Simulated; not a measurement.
A structure of CeO2(111)-slab (9 atoms) off equilibrium:

```yaml
crystal:
  lattice:
    - [3.85400, 0.00000, 0.00000]
    - [-1.92700, 3.33766, 0.00000]
    - [0.00000, 0.00000, 25.86600]
  atoms:
    - { symbol: O, position: [0.00000, 0.00000, 0.34794] }
    - { symbol: Ce, position: [0.33333, 0.66667, 0.37835] }
    - { symbol: O, position: [0.66667, 0.33333, 0.40876] }
    - { symbol: O, position: [0.33333, 0.66667, 0.46959] }
    - { symbol: Ce, position: [0.66667, 0.33333, 0.50000] }
    - { symbol: O, position: [0.00000, 0.00000, 0.53041] }
    - { symbol: O, position: [0.66667, 0.33333, 0.59124] }
    - { symbol: Ce, position: [0.00000, 0.00000, 0.62165] }
    - { symbol: O, position: [0.33333, 0.66667, 0.65206] }
```

All values below come from PBE+D3(BJ) (plane waves to 420 eV, PAW). No spin–orbit coupling; the runs are not spin-polarised; cerium has no Hubbard term. Its k-point mesh 9×9×1, Fermi–Dirac width 0.01 eV.

Q: What forces act on the atoms (eV/Å, in the order given)?

A: 
```
atom     Fx     Fy      Fz
----  -----  -----  ------
O1    0.000  0.000   0.125
Ce2   0.000  0.000   0.061
O3    0.000  0.000   0.106
O4    0.000  0.000  -0.197
Ce5   0.000  0.000   0.000
O6    0.000  0.000   0.197
O7    0.000  0.000  -0.106
Ce8   0.000  0.000  -0.061
O9    0.000  0.000  -0.125
```
